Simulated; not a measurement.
**Effective masses and thermopower of BeSe under load (space group F-43m)**

Here is the system:

```xyz
2
Lattice="0.0000 2.5330 2.5330 2.5330 0.0000 2.5330 2.5330 2.5330 0.0000" Properties=species:S:1:pos:R:3 pbc="T T T"
Be     0.0000     0.0000     0.0000
Se     1.2665     1.2665     1.2665
```

The numbers are results of r2SCAN with spin-orbit coupling, rigid bands (plane waves, PAW), not measurements. Condition of this run: hydrostatic pressure 5 GPa (the target of the relaxation). Cell: cell and atoms relaxed with r2SCAN, then loaded as said.

The band gap comes out as 2.86 eV. The electron conductivity mass (300 K, dilute) is 0.34 mₑ, the hole conductivity mass (300 K, dilute) is 0.55 mₑ and the effective density of states N_c (300 K) comes out as 1.8e19 cm⁻³. The effective density of states N_v (300 K) is 2.2e19 cm⁻³ and the density-of-states mass, electrons is 0.80 mₑ. The density-of-states mass, holes is 0.91 mₑ. The Seebeck coefficient, n-type 1e19 cm⁻³, 300 K is -269 μV/K, the best n-type power factor at 300 K for τ = 10 fs (best axis; densities from 1e16 to 1e21 cm⁻³ tried, whether or not they can be reached) is 8.4 μW/(cm·K²) at 1e20 cm⁻³ and the Seebeck coefficient, p-type 1e19 cm⁻³, 300 K comes out as 288 μV/K. The best p-type power factor at 300 K for τ = 10 fs (best axis; densities from 1e16 to 1e21 cm⁻³ tried, whether or not they can be reached) is 7.1 μW/(cm·K²) at 1e20 cm⁻³.

Rigid bands; masses and Seebeck coefficients take one relaxation time τ for all states and one kind of carrier; polarons and phonon drag are left out.
